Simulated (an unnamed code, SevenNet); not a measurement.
GaS (P6₃/mmc, No. 194, 8 atoms in the cell; start mp-556742): properties by level of theory

| level (code) | lattice constant a (Å) | lattice parameter c (Å) |
|---|---|---|
| SevenNet-0 | (withheld) | (withheld) |
| SevenNet-l3i5 | 3.631 | 17.098 |
| LDA (unnamed code) | 3.540 | (withheld) |
| PBE (unnamed code) | 3.629 | (withheld) |
| PBEsol (unnamed code) | 3.569 | (withheld) |

Problem. Complete the blanks.

Solution. 
- SevenNet-0, lattice constant a (Å): 3.635
- SevenNet-0, lattice parameter c (Å): 17.404
- LDA (unnamed code), lattice parameter c (Å): 15.112
- PBE (unnamed code), lattice parameter c (Å): 17.823
- PBEsol (unnamed code), lattice parameter c (Å): 16.158

Caveats: the layers are only weakly bound to each other, so c varies far more between levels than a, and none of the density functionals here has a dispersion correction; the relaxation could not lower the start's symmetry, so the cell can be a saddle point above a distorted one (SevenNet-0, SevenNet-l3i5, LDA, PBE, PBEsol). The unnamed code's density-functional and Hartree–Fock values are scalar-relativistic unless marked +SOC, with PAW data made under PBE.

Static lattice: no zero-point or thermal effects.

A start named mp-… is a Materials Project structure, which need not be a measured phase. In this one the Ga atoms of neighbouring layers lie straight above one another, unlike in the measured β-GaS, which has the same space group.
